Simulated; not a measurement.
## SiH3 on the 1x1 (100) surface of monoclinic HfO2 (cut with top plane 2 O), one in a 1x1 cell, started at the site 'hollow O-O-O over O at depth 6.8 Å'

Host crystal: monoclinic HfO2, with a band gap (PBE, scalar-relativistic without spin-orbit coupling).

The numbers are results of PBE (plane waves to 420 eV, PAW), not measurements.

Model: 28-atom slab, 9.3 Å thick at the start under the adsorbate (thin: gaps and levels are the slab's own), 4x4x1 mesh, Fermi-Dirac 0.01 eV, dipole correction, 12 atoms held, the rest relaxed; no symmetry held; spin-polarised, ending with about 1.0 μB a cell; orders that need a larger cell were not tried, no spin-orbit, no U, no dispersion correction. At the end it has no clear bond to the surface: its Si atom lies about 3 Å from the nearest O and Hf atoms, and one electron stays unpaired. In PBE this state lies 0.85 eV over the lowest of the starts that converged ('bridge O-O (span 5.3 Å)').

```json
{
  "adsorption energy against SiH4(g) − ½ H2(g)": "1.22 eV",
  "gap_of_the_slab_on_its_k_mesh": "1.09 eV",
  "highest_filled_level_below_the_top_vacuum_level": "5.52 eV",
  "change_of_the_step_from_the_bottom_to_the_top_vacuum_level_against_the_clean_slab": "-0.78 eV",
  "energy_released_by_relaxation": "0.46 eV",
  "height of the binding atom over the mean of the host atoms within 0.3 Å of the top one": "1.849 Å",
  "magnetic_moment_of_the_cell": "1.00 μB",
  "nearest_host_atoms_of_the_binding_atom": "O at 2.95 Å, O at 3.01 Å, Hf at 3.02 Å",
  "largest_move_of_a_host_atom": "0.08 Å",
  "caution": "the clean host was not checked against rearrangement in a larger or rattled cell",
  "cost": "around 60 core-minutes (rough)"
}
```

A negative adsorption energy means that the adsorbate is more stable on the surface than in its reference.
